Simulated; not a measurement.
Partial pair distribution functions of a relaxed model of amorphous Si36N48, broadened by 0.06 Å; density 2.81 g/cm³. These are PBE, scalar-relativistic without spin-orbit coupling (plane waves to 420 eV, PAW) values and carry that method's errors.

Preparation: random packing, a CHGNet melt and quench, and a DFT relaxation. N atoms were pushed apart under 1.9 Å during the dynamics, to hinder bonds among them. The hot cell started wider than the set density and was brought back towards it in steps. It is the lowest in DFT energy of 2 quenches. It is a model cell: composition and starting density were chosen by hand, and all elements were melted together. No dispersion term was used. Its density started from a set value of 2.72 and ended at 2.81 g/cm³. Cooling (nominally 150 K/ps over its main leg) ran many orders faster than in experiment, which tends to leave more defects and strain. A cell of this size samples the disorder only roughly. Volume and shape were free in the relaxation.

| r (Å) | g Si-N | g Si-Si | g N-N |
|---|---|---|---|
| 1.45 | 0.00 | 0.00 | 0.00 |
| 1.55 | 0.27 | 0.00 | 0.00 |
| 1.65 | 4.54 | 0.00 | 0.00 |
| 1.75 | 10.98 | 0.00 | 0.00 |
| 1.85 | 4.83 | 0.00 | 0.00 |
| 1.95 | 0.63 | 0.00 | 0.00 |
| 2.05 | 0.09 | 0.00 | 0.00 |
| 2.15 | 0.07 | 0.00 | 0.00 |
| 2.25 | 0.02 | 0.03 | 0.01 |
| 2.35 | 0.00 | 0.62 | 0.22 |
| 2.45 | 0.00 | 1.30 | 0.87 |
| 2.55 | 0.00 | 1.02 | 1.23 |
| 2.65 | 0.02 | 0.52 | 1.64 |
| 2.75 | 0.10 | 1.20 | 2.63 |
| 2.85 | 0.15 | 2.17 | 3.54 |
| 2.95 | 0.36 | 3.24 | 3.37 |
| 3.05 | 0.68 | 3.10 | 2.12 |
| 3.15 | 0.83 | 2.00 | 1.57 |
| 3.25 | 1.02 | 1.30 | 1.04 |
| 3.35 | 1.17 | 1.15 | 0.61 |
| 3.45 | 0.98 | 0.62 | 0.33 |
| 3.55 | 1.21 | 0.30 | 0.23 |
| 3.65 | 1.11 | 0.30 | 0.47 |
| 3.75 | 1.31 | 0.30 | 0.58 |
| 3.85 | 1.41 | 0.33 | 0.52 |
| 3.95 | 1.39 | 0.55 | 0.49 |
| 4.05 | 1.42 | 0.71 | 0.61 |
| 4.15 | 1.39 | 0.63 | 0.71 |
| 4.25 | 1.44 | 0.68 | 0.54 |
| 4.35 | 1.44 | 0.77 | 0.57 |
| 4.45 | 1.43 | 0.78 | 0.62 |
| 4.55 | 1.20 | 0.91 | 0.81 |
| 4.65 | 0.81 | 1.08 | 1.18 |
| 4.75 | 0.61 | 1.30 | 1.29 |
| 4.85 | 0.54 | 1.17 | 1.26 |
| 4.95 | 0.63 | 0.92 | 1.41 |

Within 2.26 Å each Si has 4.03 N neighbours on average.
